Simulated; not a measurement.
## Rutile ZnF2

All values below come from RPBE (PAW).

Run with plane-wave cutoff 520 eV, 8×8×12 k mesh (along the axes of the cell as run), Fermi–Dirac smearing 0.01 eV, scalar-relativistic PAW data made under PBE.

Cell: relaxed at this level.

```yaml
volume_per_atom: 12.82 Å³/atom
bulk_modulus: 73.5 GPa
lattice_parameter_a: 4.898 Å
c axis length: 3.206 Å
band_gap: 3.64 eV (indirect)
smallest_direct_gap_on_the_k_points_sampled: 3.71 eV
```

Measured, for comparison: band gap 7.5 ± 0.5 eV (temperature not stated, midpoint of the printed range; as tabulated in Kurzydłowski et al. (2020), arXiv:1912.01850); lattice constant a 4.704 Å, lattice parameter c 3.134 Å (room temperature, no zero-point or thermal correction; as tabulated in Kurzydłowski et al. (2020), arXiv:1912.01850). Computed (rounded) less measured: band gap not scored (a reference that its source doubts or gives as a wide range), lattice constant a +4.1 %, lattice parameter c +2.3 %.

Note: the cell is over a tenth larger than the published one: the level's own overestimate first of all, though another phase or state, or a fault of the published cell, is possible; the bulk modulus comes from volumes at which shape and atoms were relaxed.

Computed values are for the static lattice.

The program is a first-principles code.
